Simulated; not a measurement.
K2Se: response to strain

Base system: K₂Se in the anti-fluorite structure (space group Fm-3m, No. 225; a = 7.610 Å). Axes: x, y, z lie along the cube axes.

Strains are applied to the cell and any free atomic positions relax; under biaxial strain the out-of-plane vector relaxes too.

Computed with PBEsol (plane waves to 420 eV, PAW, no spin-orbit coupling).

```json
[
 {"biaxial strain, plane normal [001], relaxed out of plane (%)": "0", "out-of-plane strain (%)": "0.00"},
 {"biaxial strain, plane normal [001], relaxed out of plane (%)": "0.5", "out-of-plane strain (%)": "-0.31"},
 {"biaxial strain, plane normal [001], relaxed out of plane (%)": "1", "out-of-plane strain (%)": "-0.65"},
 {"biaxial strain, plane normal [001], relaxed out of plane (%)": "1.5", "out-of-plane strain (%)": "-0.98"},
 {"biaxial strain, plane normal [001], relaxed out of plane (%)": "2", "out-of-plane strain (%)": "-1.30"},
 {"biaxial strain, plane normal [001], relaxed out of plane (%)": "2.5", "out-of-plane strain (%)": "?"},
 {"biaxial strain, plane normal [001], relaxed out of plane (%)": "3", "out-of-plane strain (%)": "-1.92"}
]
```

Fit ε⊥ = −νε + γε² (strains in %) to the rows shown and predict the withheld row.

Least squares on the printed values gives ν = 0.66 (the biaxial Poisson response) and γ = 0.005 (largest residual 0.02 %); this predicts -1.61 %, and the run gives -1.61 %, in agreement.

No phonon test of stability was made.

The program is an electronic-structure code.
